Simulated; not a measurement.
# Ag on the 1x1 (110) surface of zinc-blende InP (cut with top plane In + P), one in a 2x1 cell, started at the site 'bridge In-P (span 5.2 Å)'

Host crystal: zinc-blende InP, with a band gap (PBE, scalar-relativistic without spin-orbit coupling).

Method: PBE (plane waves to 420 eV, PAW).

Model: 21-atom slab, 8.9 Å thick at the start under the adsorbate (thin: gaps and levels are the slab's own), 3x4x1 mesh, Fermi-Dirac 0.01 eV, dipole correction, 8 atoms held, the rest relaxed; no symmetry held; spin-polarised, ending with about 0.7 μB a cell (bands that overlap in energy are filled on a coarse mesh, so the size of this moment hangs on the mesh); orders that need a larger cell were not tried, no spin-orbit, no U, no dispersion correction. At the end it is bonded to In + 2 P. In PBE it is, or lies within 0.03 eV of, the lowest of the starts that converged.

adsorption energy against an atom of fcc Ag: 0.86 eV
change of the step from the bottom to the top vacuum level, against the clean slab: -0.32 eV
energy released by relaxation: 0.39 eV
height of the binding atom over the mean of the host atoms within 0.3 Å of the top one: 0.681 Å
nearest host atoms of the binding atom: P at 2.61 Å, P at 2.61 Å, In at 2.87 Å
largest move of a host atom: 0.54 Å
note: in the relaxation the adsorbate left its starting site by 1.3 Å
cost: very roughly 30 core-minutes

A negative adsorption energy means that the adsorbate is more stable on the surface than in its reference.
